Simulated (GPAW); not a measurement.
**A self-consistent single point of MoS₂ (R-3m, 3 atoms in the cell) with GPAW**

Level of theory: PBEsol, GPAW PAW datasets PBEsol (made by gpaw-setup) (plane waves; GPAW).

Input as run:

```python
from ase import Atoms
from ase.units import GPa
from gpaw import GPAW, PW

atoms = Atoms(['Mo', 'S', 'S'],
              cell=[[1.560919, 0.901197, 6.190603],
                    [-1.560919, 0.901197, 6.190603],
                    [0.000000, -1.802393, 6.190603]],
              positions=[[0.000000, 0.000000, 0.000000],
                         [-0.000000, 0.000000, 4.621595],
                         [0.000000, 0.000001, 13.950214]],
              pbc=True)

calc = GPAW(mode=PW(600),
            xc='PBEsol',
            kpts={'size': (12, 12, 12), 'gamma': True},
            occupations={'name': 'methfessel-paxton', 'width': 0.2, 'order': 0},
            nbands=-9,
            convergence={'forces': 0.001},
            symmetry={'symmorphic': False, 'tolerance': 0.0005},
            maxiter=120)

atoms.calc = calc

energy = atoms.get_potential_energy()
print('Energy (eV):', round(energy, 6))
forces = atoms.get_forces()
print('Forces (eV/Ang):')
print(forces.round(5))
stress = atoms.get_stress()
print('Stress (GPa, Voigt):', (stress / GPa).round(4))
```

The program printed (abridged):

```
Input parameters:
  convergence: {forces: 0.001}
  kpts: {gamma: True,
         size: (12, 12, 12)}
  maxiter: 120
  mode: {ecut: 600.0,
         name: pw}
  nbands: -9
  occupations: {name: methfessel-paxton,
                order: 0,
                width: 0.2}
  symmetry: {symmorphic: False,
             tolerance: 0.0005}
  xc: PBEsol

species:
  Mo:
    name: Molybdenum
    Z: 42.0
    valence: 14
    core: 28
    charge: 0.0
    file: Mo.PBEsol.gz

    # Using partial waves for Mo as LCAO basis

  S:
    name: Sulfur
    Z: 16.0
    valence: 6
    core: 10
    charge: 0.0
    file: S.PBEsol.gz

    # Using partial waves for S as LCAO basis

Reference energy: -131755.109894  # eV

Spin-paired calculation

Convergence criteria:
 Maximum [total energy] change in last 3 cyles: 0.0005 eV / valence electron
 Maximum integral of absolute [dens]ity change: 0.0001 electrons / valence electron
 Maximum integral of absolute [eigenst]ate change: 4e-08 eV^2 / valence electron
 Maximum change in the atomic [forces] across last 2 cycles: 0.001 eV/Ang OR
Maximum error relative to the maximum force is below inf
 Maximum number of scf [iter]ations: 120

Symmetries present (total): 12
Symmetries with fractional translations: 0
1728 k-points: 12 x 12 x 12 Monkhorst-Pack grid + [1/24,1/24,1/24]
189 k-points in the irreducible part of the Brillouin zone
       k-points in crystal coordinates                weights
   0:    -0.00000000   -0.00000000   -0.00000000          1/1728
   1:     0.08333333   -0.00000000   -0.08333333          6/1728
   2:     0.08333333   -0.00000000   -0.00000000          6/1728
   [... 7 lines left out ...]
          ...
 188:     0.50000000    0.50000000    0.50000000          1/1728

Wave functions: Plane wave expansion
  Cutoff energy: 600.000 eV
  Number of coefficients (min, max): 1729, 1758
  Pulay-stress correction: 0.000000 eV/Ang^3 (de/decut=0.000000)

Occupation numbers: Methfessel-Paxton:
  width: 0.2000  # eV
  order: 0

Eigensolver

Densities:
  Coarse grid: 40*40*40 grid
  Fine grid: 80*80*80 grid
  Total Charge: 0.000000

Density mixing:
  Method: separate
  Backend: pulay
  Linear mixing parameter: 0.05
  old densities: 5
  Damping of long wavelength oscillations: 50

Hamiltonian:
  XC and Coulomb potentials evaluated on a 80*80*80 grid
  External potential:
    NoExternalPotential

XC parameters: PBEsol with 2 nearest neighbor stencil

Number of atoms: 3
Number of atomic orbitals: 21
Number of bands in calculation: 22
Number of valence electrons: 26
Bands to converge: occupied

Density initialized from atomic densities
  21 bands from LCAO basis set
  1 band from random numbers

Atomic positions and initial magnetic moments

Positions:
   0 Mo     0.000000    0.000000    0.000000    ( 0.0000,  0.0000,  0.0000)
   1 S     -0.000000    0.000000    4.621595    ( 0.0000,  0.0000,  0.0000)
   2 S      0.000000    0.000001   13.950214    ( 0.0000,  0.0000,  0.0000)

Unit cell:
           periodic     x           y           z      points  spacing
  1. axis:    yes    1.560919    0.901197    6.190603    40     0.0669
  2. axis:    yes   -1.560919    0.901197    6.190603    40     0.0669
  3. axis:    yes    0.000000   -1.802393    6.190603    40     0.0669

  Lengths:   6.447650   6.447650   6.447650
  Angles:   28.019982  28.019982  28.019990

Effective grid spacing dv^(1/3) = 0.0935

     iter     time        total  log10-change:
                         energy   eigst   dens  force
iter:   1 --:--:--   -24.406209
iter:   2 --:--:--   -23.966108   -0.63  -1.14
iter:   3 --:--:--   -23.205112   -1.31  -1.20
iter:   4 --:--:--   -23.080886   -2.25  -1.34
iter:   5 --:--:--   -23.043490   -1.21  -1.42
iter:   6 --:--:--   -22.913868   -2.47  -1.67
iter:   7 --:--:--   -22.901118   -2.61  -2.06
iter:   8 --:--:--   -22.904723c  -3.38  -2.63
iter:   9 --:--:--   -22.904413c  -5.03  -2.42
iter:  10 --:--:--   -22.906257c  -4.42  -2.41
iter:  11 --:--:--   -22.900095c  -3.12  -2.33
iter:  12 --:--:--   -22.900064c  -4.63  -3.00
iter:  13 --:--:--   -22.899921c  -4.85  -3.04
iter:  14 --:--:--   -22.900225c  -4.56  -3.21
iter:  15 --:--:--   -22.899914c  -4.63  -3.02
iter:  16 --:--:--   -22.899916c  -5.89  -4.08c
iter:  17 --:--:--   -22.899914c  -6.95  -4.08c
iter:  18 --:--:--   -22.899916c  -6.99  -4.18c
iter:  19 --:--:--   -22.899913c  -6.99  -4.16c
iter:  20 --:--:--   -22.899913c  -8.86c -4.25c
iter:  21 --:--:--   -22.899914c  -7.68c -4.29c -1.94
iter:  22 --:--:--   -22.899914c  -7.35  -4.40c
iter:  23 --:--:--   -22.899915c  -7.72c -4.55c -2.94
iter:  24 --:--:--   -22.899915c  -9.15c -4.69c -2.61
iter:  25 --:--:--   -22.899915c  -9.16c -4.76c -2.95
iter:  26 --:--:--   -22.899915c -10.14c -4.80c -3.07c

Converged after 26 iterations.

Dipole moment: (0.000000, 0.000000, -0.000000) |e|*Ang

Energy contributions relative to reference atoms: (reference = -131755.109894)

Kinetic:         +1.935612
Potential:       -6.757675
External:        +0.000000
XC:             -17.934948
Entropy (-ST):   -0.023798
Local:           -0.131005
SIC:             +0.000000
--------------------------
Free energy:    -22.911814
Extrapolated:   -22.899915

Showing only first 2 kpts
 Kpt  Band  Eigenvalues  Occupancy
  0    11      7.67606    2.00000
  0    12      7.67610    2.00000
  0    13      8.60897    0.92175
  0    14      8.60897    0.92174

  1    11      7.21016    2.00000
  1    12      7.25586    2.00000
  1    13      8.91277    0.02467
  1    14      9.14589    0.00010

Fermi level: 8.59508

No gap
No difference between direct/indirect transitions
Energy (eV): -22.899915

Forces in eV/Ang:
  0 Mo    0.00000    0.00000    0.00000
  1 S     0.00000   -0.00000   -0.53742
  2 S     0.00000    0.00000    0.53742

Stress tensor:
    -0.014648     0.000000     0.000000
     0.000000    -0.014648     0.000000
     0.000000     0.000000    -0.026340
Stress (GPa, Voigt): [-2.3469 -2.3469 -4.2202  0.      0.      0.    ]
```

The run converged in 26 iterations. GPAW prints stress with tension positive.

The starting cell comes from a database of computed structures (which also holds hypothetical and non-ambient phases and stackings), without a prior relaxation at this level. Its lattice was rescaled by a random factor within 2.5 % of one. Mo sits in octahedra of S here (1T-type layers), which makes this phase a metal; the common 2H and 3R phases of MoS₂, with trigonal prisms, are semiconductors. Spin polarisation is off.

Cost on one core of a shared machine: roughly 20 min.
